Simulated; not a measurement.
Partial pair distribution functions of a relaxed model of amorphous alumina (Al$_{56}$O$_{84}$), broadened by 0.06 Å; density 3.06 g/cm³. Method: PBE, scalar-relativistic without spin-orbit coupling (plane waves to 420 eV, PAW).

The cell was made by melting and quenching with the CHGNet potential and then relaxed with DFT. O atoms were pushed apart under 1.9 Å during the dynamics, to hinder bonds among them. The hot cell started wider than the set density and was brought back towards it in steps. It is the lowest in DFT energy of 4 quenches. It is a model cell: composition and starting density were chosen by hand, and all elements were melted together. No dispersion term was used. A short ab initio anneal came between quench and relaxation. Its density started from a set value of 3.08 and ended at 3.06 g/cm³. The simulated quench (nominally 160 K/ps over its main leg) is rapid and tends to freeze in more defects than a deposited or slowly cooled glass has. A cell of this size samples the disorder only roughly. Volume and shape were free in the relaxation.

| r (Å) | g Al-O | g Al-Al | g O-O |
|---|---|---|---|
| 1.50 | 0.00 | 0.00 | 0.00 |
| 1.60 | 0.21 | 0.00 | 0.00 |
| 1.70 | 3.26 | 0.00 | 0.00 |
| 1.80 | 8.70 | 0.00 | 0.00 |
| 1.90 | 5.34 | 0.00 | 0.00 |
| 2.00 | 1.51 | 0.00 | 0.00 |
| 2.10 | 0.41 | 0.00 | 0.00 |
| 2.20 | 0.14 | 0.00 | 0.00 |
| 2.30 | 0.07 | 0.00 | 0.08 |
| 2.40 | 0.07 | 0.00 | 0.59 |
| 2.50 | 0.02 | 0.03 | 1.28 |
| 2.60 | 0.05 | 0.31 | 1.91 |
| 2.70 | 0.18 | 0.97 | 2.45 |
| 2.80 | 0.28 | 1.24 | 2.88 |
| 2.90 | 0.25 | 1.34 | 3.09 |
| 3.00 | 0.37 | 2.28 | 2.44 |
| 3.10 | 0.44 | 3.32 | 1.52 |
| 3.20 | 0.67 | 3.38 | 0.94 |
| 3.30 | 1.02 | 2.44 | 0.68 |
| 3.40 | 1.09 | 1.39 | 0.66 |
| 3.50 | 1.11 | 0.95 | 0.54 |
| 3.60 | 1.29 | 0.62 | 0.61 |
| 3.70 | 1.26 | 0.42 | 0.62 |
| 3.80 | 1.32 | 0.38 | 0.58 |
| 3.90 | 1.24 | 0.41 | 0.62 |
| 4.00 | 1.15 | 0.63 | 0.62 |
| 4.10 | 1.36 | 0.76 | 0.54 |
| 4.20 | 1.68 | 0.71 | 0.45 |
| 4.30 | 1.61 | 0.83 | 0.58 |
| 4.40 | 1.41 | 0.81 | 0.62 |
| 4.50 | 1.26 | 0.70 | 0.86 |
| 4.60 | 1.19 | 0.82 | 1.18 |
| 4.70 | 1.08 | 1.05 | 1.10 |
| 4.80 | 0.83 | 0.92 | 1.05 |
| 4.90 | 0.60 | 0.99 | 1.29 |
| 5.00 | 0.58 | 1.15 | 1.51 |
| 5.10 | 0.63 | 0.99 | 1.48 |
| 5.20 | 0.58 | 1.04 | 1.39 |
| 5.30 | 0.66 | 1.09 | 1.46 |
| 5.40 | 0.71 | 1.12 | 1.29 |
| 5.50 | 0.73 | 1.16 | 1.18 |
| 5.60 | 0.82 | 1.19 | 1.07 |

Within 2.44 Å each Al has 4.55 O neighbours on average.
